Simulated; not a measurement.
Start from TaO2 in the CdI2 type structure (space group P-3m1, No. 164; a = 3.029 Å, c = 4.768 Å; a hypothetical phase, not in the database extracts checked; layered, stacked along the Cartesian z axis).

(Cell as relaxed with PBE-D3(BJ).)

Levels (PAW): PBE-D3(BJ) (420 eV, no SOC); r2SCAN+rVV10 (500 eV, no spin-orbit coupling).

Each level relaxes its own structure.

```
quantity                     PBE-D3(BJ)  r2SCAN+rVV10
-------------------  ------------------  ------------
volume per atom                12.63 Å³             …
lattice parameter a          5.725 bohr             …
lattice parameter c          9.011 bohr             …
band gap                           zero             …
magnetic state       not spin-polarised             …
largest site moment         0 (no spin)             …
```

Question: Predict the r2SCAN+rVV10 column.

Answer: 
- volume per atom, r2SCAN+rVV10: 12.41 Å³
- lattice parameter a, r2SCAN+rVV10: 5.762 bohr
- lattice parameter c, r2SCAN+rVV10: 8.735 bohr
- band gap, r2SCAN+rVV10: zero
- magnetic state, r2SCAN+rVV10: weakly magnetic (sensitive to the mesh)
- largest site moment, r2SCAN+rVV10: 0.24 μB

PBE-D3(BJ)'s volume per atom lies 0.227 Å³ above r2SCAN+rVV10's (1.8 %); PBE-D3(BJ)'s lattice parameter a lies 0.037 bohr below r2SCAN+rVV10's (0.6 %); PBE-D3(BJ)'s lattice parameter c lies 0.276 bohr above r2SCAN+rVV10's (3.2 %); the magnetic states and moments can't be compared, since the PBE-D3(BJ) run had no spin polarisation and its zero moment is imposed; the two agree on the band gap. Neither level is exact; r2SCAN+rVV10 is the comparison here, not a measurement.

The r2SCAN+rVV10 magnetic state is the one reached from the starting moments; the real material's order can differ, and small cells can't hold many antiferromagnetic ones. No phonon test of stability was made. No Hubbard U is applied, and correlation can decide whether such a compound is a metal. Spin-polarised in the final run: r2SCAN+rVV10 base; the other runs are not. An odd electron count without spin: TaO2.
